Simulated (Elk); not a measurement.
Worked example: self-consistent single point of BP (R3m, 2 atoms in the cell) in Elk.

Method of the run: PBE, all-electron FP-LAPW, Elk's shipped species files, default APW+lo basis (Elk).

The change in words: lattice scaled by 0.98; rgkmax: 7 → 9.9. Reference geometry:
```xyz
2
Lattice="0.0000 2.2814 2.2814 2.2814 0.0000 2.2814 2.2814 2.2814 0.0000" Properties=species:S:1:pos:R:3 pbc="T T T"
B      0.0289     0.0289     0.0289
P      1.1407     1.1407     1.1407
```

Reference input (self-consistent single point, DFT, PBE, all-electron FP-LAPW, Elk's shipped species files, default APW+lo basis): xctype = 20; rgkmax = 7; stype = 3; swidth = 0.00183747 Ha; ngridk = 3 3 3; rmtscf = 0.85. This run's input differs from it in these lines:

```diff
@@ -7,3 +7,3 @@
 rgkmax
-  7.0
+  9.9
 
@@ -19,5 +19,5 @@
 avec
-    0.0000000000    4.3111266944    4.3111266944
-    4.3111266944    0.0000000000    4.3111266944
-    4.3111266944    4.3111266944    0.0000000000
+    0.0000000000    4.2249041605    4.2249041605
+    4.2249041605    0.0000000000    4.2249041605
+    4.2249041605    4.2249041605    0.0000000000
```

Log, with long lists cut:

```
│ Self-consistent loop started │
│ Loop number : 1 │
 total energy                :     -368.612918177
│ Loop number : 2 │
 total energy                :     -368.609635083
RMS change in Kohn-Sham potential (target) :    4.201307970     (  0.1000000000E-05)
Absolute change in total energy (target)   :   0.3283093765E-02 (  0.1000000000E-03)
│ Loop number : 3 │
 total energy                :     -368.340863872
RMS change in Kohn-Sham potential (target) :    3.623133684     (  0.1000000000E-05)
Absolute change in total energy (target)   :   0.2695919845     (  0.1000000000E-03)
│ Loop number : 4 │
   [... lines left out ...]
Absolute change in total energy (target)   :    20.87325204     (  0.1000000000E-03)
│ Loop number : 198 │
 total energy                :     -350.378830642
RMS change in Kohn-Sham potential (target) :    1.791289190     (  0.1000000000E-05)
Absolute change in total energy (target)   :    9.196228685     (  0.1000000000E-03)
│ Loop number : 199 │
 total energy                :     -328.396929172
RMS change in Kohn-Sham potential (target) :    3.025369407     (  0.1000000000E-05)
Absolute change in total energy (target)   :    19.68284430     (  0.1000000000E-03)
│ Loop number : 200 │
Reached self-consistent loops maximum

Energies :
 Fermi                       :      10.4814512950
 total energy                :     -341.551819820

Density of states at Fermi energy :    60.47172697
 (states/Hartree/unit cell)

Estimated indirect band gap :   0.2161344006E-01
 from k-point      8 to k-point      5
Estimated direct band gap   :    2.673895105
 at k-point      5

Charges :
 core                        :    12.00000000
 valence                     :    8.000000000
 interstitial                :    4.482458092
 muffin-tins (core leakage)
  species :    1 (B)
   atom    1                 :    3.019827891     (  0.3881538791E-03)
  species :    2 (P)
   atom    1                 :    12.49771402     (  0.3561114154E-02)
 total in muffin-tins        :    15.51754191
 total calculated charge     :    17.35906920
 total charge                :    20.00000000
 error                       :    2.640930798

│ Self-consistent loop stopped │
```

The run ended unconverged after 200 iterations. 

The starting cell has typed, rounded lattice constants, without a prior relaxation at this level. Its lattice was rescaled by up to half a per cent. One atom was moved a little off its site on purpose. For this run, on top of that: lattice scaled by 0.98. Values depend on the basis (sphere radii, cutoffs, local orbitals), which need not be converged. The integrated charge misses the electron count noticeably, and this is no sign of too small a basis: the reference run, with the smaller basis and the unscaled lattice, converged. Here the self-consistent loop diverged, and Elk warned of eigenvalues far below the lowest linearisation energy, which are spurious states.

The energies, gaps and charges in this log are those of a diverged run and say nothing about BP.

Cost on one core of a shared machine: roughly 3 min.
